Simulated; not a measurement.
Input and output of a self-consistent single point for a (100) slab of Mg2Ge (cut from a parent of space group no. 225; 12 atoms in the cell) (unnamed code).

Level of theory: PBE, PAW files (plane waves; the unnamed code).

The change in words: vacuum of 3 angstrom (first run: 12 Å). Reference geometry:
```yaml
crystal:
  lattice:
    - [4.56182, 0.00000, 0.00000]
    - [-4.56182, 4.56182, 0.00000]
    - [0.00000, 0.00000, 23.14500]
  atoms:
    - { symbol: Ge, position: [0.00000, 0.00000, 0.46560] }
    - { symbol: Ge, position: [0.00000, 0.50000, 0.32802] }
    - { symbol: Ge, position: [0.00000, 0.00000, 0.74077] }
    - { symbol: Ge, position: [0.00000, 0.50000, 0.60318] }
    - { symbol: Mg, position: [0.50000, 0.00000, 0.25923] }
    - { symbol: Mg, position: [0.50000, 0.50000, 0.25923] }
    - { symbol: Mg, position: [0.50000, 0.50000, 0.39682] }
    - { symbol: Mg, position: [0.50000, 0.00000, 0.39682] }
    - { symbol: Mg, position: [0.50000, 0.00000, 0.53440] }
    - { symbol: Mg, position: [0.50000, 0.50000, 0.53440] }
    - { symbol: Mg, position: [0.50000, 0.50000, 0.67198] }
    - { symbol: Mg, position: [0.50000, 0.00000, 0.67198] }
```

Reference input (self-consistent single point, DFT, PBE, plane waves, PAW files): basis.ecutwfc = 420 eV; kpoints.mp_grid.grid = 5 5 1; hamiltonian.xc = pbe; hamiltonian.pseudopotentials = {kind: paw} (the program's default PAW files); scf.occupations.method = gaussian; scf.occupations.width = 0.1 eV. This run's input differs from it in these lines:

Unnamed-code input:
```diff
@@ -5,16 +5,16 @@
     - [-4.561816, 4.561816, 0.000000]
-    - [0.000000, 0.000000, 23.145000]
+    - [0.000000, 0.000000, 14.145012]
   atoms:
-    - { symbol: Ge, position: [0.000000, 0.000000, 0.465604] }
-    - { symbol: Ge, position: [0.000000, 0.500000, 0.328023] }
-    - { symbol: Ge, position: [0.000000, 0.000000, 0.740765] }
-    - { symbol: Ge, position: [0.000000, 0.500000, 0.603184] }
-    - { symbol: Mg, position: [0.500000, 0.000000, 0.259235] }
-    - { symbol: Mg, position: [0.500000, 0.500000, 0.259235] }
-    - { symbol: Mg, position: [0.500000, 0.500000, 0.396816] }
-    - { symbol: Mg, position: [0.500000, 0.000000, 0.396816] }
-    - { symbol: Mg, position: [0.500000, 0.000000, 0.534396] }
-    - { symbol: Mg, position: [0.500000, 0.500000, 0.534396] }
-    - { symbol: Mg, position: [0.500000, 0.500000, 0.671977] }
-    - { symbol: Mg, position: [0.500000, 0.000000, 0.671977] }
+    - { symbol: Ge, position: [0.000000, 0.000000, 0.443719] }
+    - { symbol: Ge, position: [1.000000, 0.500000, 0.218600] }
+    - { symbol: Ge, position: [0.000000, 0.000000, 0.893956] }
+    - { symbol: Ge, position: [1.000000, 0.500000, 0.668836] }
+    - { symbol: Mg, position: [0.500000, 0.000000, 0.106044] }
+    - { symbol: Mg, position: [0.500000, 0.500000, 0.106044] }
+    - { symbol: Mg, position: [0.500000, 0.500000, 0.331164] }
+    - { symbol: Mg, position: [0.500000, 0.000000, 0.331164] }
+    - { symbol: Mg, position: [0.500000, 0.000000, 0.556281] }
+    - { symbol: Mg, position: [0.500000, 0.500000, 0.556281] }
+    - { symbol: Mg, position: [0.500000, 0.500000, 0.781400] }
+    - { symbol: Mg, position: [0.500000, 0.000000, 0.781400] }
 basis:
```

Output, abridged:

```
SCF iter   1: F=—  HF=-32571.863205 eV  |F-HF|=—  |Δ(HF+E_count)|=         —  Δρ=2.98e-2  dr2=4.27e0  ethr=3.10e-3  ⟨swp⟩=7.5  Hψ=1909  notcnv=0  defer=2
all-band conjugate gradients solve this SCF's bands
preconditioner: auto → LDOS
SCF iter   2: F=—  HF=-32572.152700 eV  |F-HF|=—  |Δ(HF+E_count)|=   2.89e-1  Δρ=1.81e-2  dr2=4.26e0  ethr=3.10e-3  ⟨swp⟩=3.0  Hψ=880  notcnv=0  defer=31
   [... lines left out ...]
SCF iter   8: F=—  HF=-32571.393473 eV  |F-HF|=—  |Δ(HF+E_count)|=   1.36e-4  Δρ=5.15e-5  dr2=1.75e-5  ethr=6.49e-8  ⟨swp⟩=2.0  Hψ=701  notcnv=0  defer=38
SCF iter   9: F=—  HF=-32571.393471 eV  |F-HF|=—  |Δ(HF+E_count)|=   1.94e-6  Δρ=1.52e-5  dr2=1.39e-6  ethr=1.29e-8  ⟨swp⟩=2.0  Hψ=673  notcnv=0  defer=38
SCF iter  10: F=—  HF=-32571.393472 eV  |F-HF|=—  |Δ(HF+E_count)|=   1.06e-7  Δρ=4.18e-6  dr2=1.14e-7  ethr=1.02e-9  ⟨swp⟩=2.0  Hψ=614  notcnv=0  defer=38
SCF iter  11: F=-32571.393472 eV  HF=-32571.393472 eV  |F-HF|=1.96e-9  |Δ(HF+E_count)|=   3.00e-8  Δρ=1.32e-6  dr2=6.30e-9  ethr=7.35e-11  ⟨swp⟩=11.3  Hψ=2286  notcnv=0
SCF 1 converged in 11 iterations: F = -32571.393472 eV  dr2 = 6.30e-9
Free energy (F): -32571.393472 eV
Internal energy: -32571.369103 eV  (E = F + TS)
E sigma→0 (E₀):  -32571.381287 eV
Entropy (-TS):   -0.024368 eV (-2.031 meV/atom)
Fermi energy:    5.973881 eV
--- Forces (eV/Å), atoms counted from 1 ---
  atom   1  Ge    -0.00000000     0.00000000    -0.21430438
  atom   2  Ge     0.00000000     0.00000000    -0.46639208
  atom   3  Ge     0.00000000     0.00000000     0.95009779
  atom   4  Ge     0.00000000     0.00000000    -0.13699051
  atom   5  Mg     0.00000000    -0.00000000    -0.60431267
  atom   6  Mg     0.00000000     0.00000000    -0.60431267
  atom   7  Mg     0.00000000     0.00000000     0.07831616
  atom   8  Mg    -0.00000000     0.00000000     0.07831616
   [... lines left out ...]
  atom  12  Mg     0.00000000     0.00000000     0.38753416
--- Stress (GPa, compression-positive) ---
       -0.559027       0.000000       0.000000
        0.000000      -0.559027       0.000000
        0.000000      -0.000000      -2.165652
  P = ⅓ Tr σ = -1.0946 GPa (-10.946 kbar)
  The stress holds the Pulay correction. Without it, at fixed plane waves, as pw.x and ABINIT print it: P = -1.1037 GPa
```

The run converged in 11 iterations. Against the reference run the free energy falls by 112 meV/atom and the largest force goes from 0.380 to 0.950 eV/Å.

The starting cell comes from a database of computed structures (which also holds hypothetical and non-ambient phases and stackings), without a prior relaxation at this level. The slab is cut from that crystal, and its faces are unrelaxed. Its lattice was rescaled in the plane by a random factor within 2.5 % of one. Spin polarisation is off, though cut faces can carry moments; the slab shows no gap. The two faces of this cut differ, and no dipole correction was used.
